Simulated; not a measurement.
Defect calculation: Mg_Al in spinel MgAl2O4

Computed with PBE, PAW (plane waves to 420 eV). A 1×1×1 supercell of 56 sites was used; the energies come from a 2×2×2 Γ-centred sampling of its zone. Site at the start: the Al site. Charged cells carry a point-charge image correction with potential alignment at far atoms. Dielectric constants: PBE linear response of the host. These values are not converged in cell size to better than tenths of an eV.  Spin–orbit coupling is left out. Each state is the lowest found from its start.

```
charge         moment (μB)  point group  largest move off a lattice site (Å)  image correction with alignment (eV)
------  ------------------  -----------  -----------------------------------  ------------------------------------
+1†     not spin-polarised            –                                 0.14                                  0.10
0†                     1.0            –                                 0.14                                  0.00
−1      not spin-polarised          D3d                                 0.14                                  0.23
```

† Not settled in this cell, so no level is given: charge +1: a level filled in part, carriers not clearly localised, level within 0.1 eV of a band edge or past it; charge 0: a level filled in part, carriers not clearly localised.

Point groups are those of the whole cell at tolerances of 0.03 and 0.1 Å ("near" where only the looser one holds); none is given for unsettled states.

Flagged in the runs: a host whose relaxation on this sampling wasn't shown to rest.

All states together cost very roughly 17 core-minutes.
